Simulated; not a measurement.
Starting geometry of a relaxation of a model of amorphous Si₃₆N₄₈, as a machine-learned potential (CHGNet) left it. It is a model cell: composition and starting density were chosen by hand, and all elements were melted together.

```yaml
crystal:
  lattice:
    - [9.89303, 0.00000, 0.00000]
    - [0.00000, 9.89303, 0.00000]
    - [0.00000, 0.00000, 9.89303]
  atoms:
    - { symbol: Si, position: [0.47992, 0.95976, 0.31868] }
    - { symbol: Si, position: [0.11303, 0.07243, 0.07179] }
    - { symbol: Si, position: [0.92423, 0.85646, 0.88842] }
    - { symbol: Si, position: [0.89358, 0.78382, 0.17476] }
    - { symbol: Si, position: [0.88707, 0.26833, 0.04147] }
    - { symbol: Si, position: [0.85423, 0.76105, 0.62150] }
    - { symbol: Si, position: [0.65084, 0.29948, 0.64992] }
    - { symbol: Si, position: [0.69797, 0.02733, 0.52032] }
    - { symbol: Si, position: [0.13922, 0.91864, 0.32872] }
    - { symbol: Si, position: [0.45748, 0.00495, 0.03549] }
    - { symbol: Si, position: [0.21484, 0.92142, 0.90545] }
    - { symbol: Si, position: [0.95017, 0.54891, 0.95360] }
    - { symbol: Si, position: [0.13928, 0.15541, 0.50364] }
    - { symbol: Si, position: [0.59331, 0.87168, 0.87324] }
    - { symbol: Si, position: [0.68971, 0.35056, 0.93430] }
    - { symbol: Si, position: [0.70472, 0.08148, 0.83587] }
    - { symbol: Si, position: [0.45210, 0.22509, 0.43066] }
    - { symbol: Si, position: [0.15759, 0.38369, 0.42189] }
    - { symbol: Si, position: [0.13329, 0.88166, 0.63426] }
    - { symbol: Si, position: [0.87408, 0.51811, 0.65666] }
    - { symbol: Si, position: [0.39299, 0.69452, 0.01487] }
    - { symbol: Si, position: [0.29993, 0.58495, 0.57313] }
    - { symbol: Si, position: [0.45292, 0.40842, 0.11858] }
    - { symbol: Si, position: [0.88103, 0.06964, 0.27272] }
    - { symbol: Si, position: [0.69180, 0.73191, 0.38609] }
    - { symbol: Si, position: [0.34883, 0.80076, 0.73426] }
    - { symbol: Si, position: [0.59170, 0.64732, 0.65928] }
    - { symbol: Si, position: [0.52591, 0.47459, 0.42789] }
    - { symbol: Si, position: [0.91424, 0.24071, 0.53562] }
    - { symbol: Si, position: [0.19376, 0.53390, 0.17405] }
    - { symbol: Si, position: [0.62623, 0.21278, 0.18610] }
    - { symbol: Si, position: [0.38393, 0.72448, 0.31350] }
    - { symbol: Si, position: [0.18042, 0.36103, 0.99854] }
    - { symbol: Si, position: [0.42803, 0.45064, 0.82656] }
    - { symbol: Si, position: [0.12330, 0.37630, 0.72150] }
    - { symbol: Si, position: [0.97881, 0.63742, 0.36540] }
    - { symbol: N, position: [0.81692, 0.93206, 0.19799] }
    - { symbol: N, position: [0.27874, 0.23707, 0.42989] }
    - { symbol: N, position: [0.05159, 0.95559, 0.95535] }
    - { symbol: N, position: [0.11537, 0.98267, 0.49305] }
    - { symbol: N, position: [0.43003, 0.56617, 0.69392] }
    - { symbol: N, position: [0.82630, 0.43508, 0.00919] }
    - { symbol: N, position: [0.63141, 0.59899, 0.48830] }
    - { symbol: N, position: [0.06590, 0.05134, 0.23686] }
    - { symbol: N, position: [0.53407, 0.06686, 0.44704] }
    - { symbol: N, position: [0.76277, 0.91697, 0.86136] }
    - { symbol: N, position: [0.31530, 0.88994, 0.32646] }
    - { symbol: N, position: [0.04614, 0.77745, 0.28123] }
    - { symbol: N, position: [0.18932, 0.45486, 0.58047] }
    - { symbol: N, position: [0.93768, 0.63042, 0.53408] }
    - { symbol: N, position: [0.80762, 0.36611, 0.59883] }
    - { symbol: N, position: [0.37635, 0.57697, 0.41502] }
    - { symbol: N, position: [0.80320, 0.21012, 0.18881] }
    - { symbol: N, position: [0.25287, 0.95722, 0.74023] }
    - { symbol: N, position: [0.58984, 0.37592, 0.79547] }
    - { symbol: N, position: [0.09965, 0.51314, 0.03168] }
    - { symbol: N, position: [0.05996, 0.23397, 0.02441] }
    - { symbol: N, position: [0.05821, 0.21843, 0.65670] }
    - { symbol: N, position: [0.24339, 0.74399, 0.60467] }
    - { symbol: N, position: [0.51011, 0.82630, 0.02105] }
    - { symbol: N, position: [0.83341, 0.10752, 0.44500] }
    - { symbol: N, position: [0.54624, 0.79739, 0.31655] }
    - { symbol: N, position: [0.97971, 0.83957, 0.71535] }
    - { symbol: N, position: [0.52576, 0.33689, 0.53735] }
    - { symbol: N, position: [0.26347, 0.36521, 0.83986] }
    - { symbol: N, position: [0.31340, 0.66172, 0.16687] }
    - { symbol: N, position: [0.57244, 0.30439, 0.05256] }
    - { symbol: N, position: [0.45859, 0.53281, 0.98196] }
    - { symbol: N, position: [0.81940, 0.66234, 0.28389] }
    - { symbol: N, position: [0.99312, 0.48780, 0.78382] }
    - { symbol: N, position: [0.91326, 0.71823, 0.00079] }
    - { symbol: N, position: [0.10236, 0.51611, 0.32066] }
    - { symbol: N, position: [0.28348, 0.37849, 0.13970] }
    - { symbol: N, position: [0.03073, 0.27034, 0.41413] }
    - { symbol: N, position: [0.52158, 0.35141, 0.28978] }
    - { symbol: N, position: [0.52121, 0.06967, 0.18592] }
    - { symbol: N, position: [0.79161, 0.20904, 0.90663] }
    - { symbol: N, position: [0.68731, 0.12557, 0.66699] }
    - { symbol: N, position: [0.52646, 0.80318, 0.72337] }
    - { symbol: N, position: [0.74331, 0.85145, 0.51699] }
    - { symbol: N, position: [0.75846, 0.63969, 0.72042] }
    - { symbol: N, position: [0.28297, 0.02813, 0.02727] }
    - { symbol: N, position: [0.28230, 0.75614, 0.89461] }
    - { symbol: N, position: [0.54247, 0.04350, 0.88991] }
```

Method: PBE, scalar-relativistic without spin-orbit coupling (plane waves to 420 eV, PAW). Sampling: the zone centre alone; Fermi-Dirac width 0.02 eV; no spin polarisation. The cell is held.

Neighbours within Si-Si 2.60 Å, Si-N 2.08 Å, N-N 1.70 Å count as bonded. Two cations that share two anions don't count as bonded, nor two that share one unless they lie closer than Si-Si 2.38 Å.

Task: What does the relaxation do?

Result: The energy falls by 6 meV/atom in 11 steps, and the largest force component goes from 0.69 to 0.018 eV/Å. The calculation finished and met its thresholds. Stress components of up to 5.1 GPa stay. Mean coordination at one set of cut-offs (metal atoms count anions alone where O, N, F or Cl are present): Si 4.00 to 3.97, N 3.00 to 2.98. A later run seeded with moments lost them.

Task: Which 12 atoms move most, and how (Å, apart from the cell's own change and a common shift)?

Result: 
```csv
atom,dx,dy,dz
N75,0.28,0.41,-0.25
Si17,-0.08,-0.30,0.41
N45,-0.05,-0.20,0.16
Si31,-0.02,0.20,0.01
N38,0.02,-0.14,0.13
N67,-0.09,-0.06,-0.14
N64,0.07,-0.08,-0.14
N76,-0.03,0.11,0.10
Si23,0.06,0.11,-0.08
Si13,-0.04,-0.09,0.07
N79,-0.01,-0.06,0.10
Si10,0.01,0.10,0.05
```
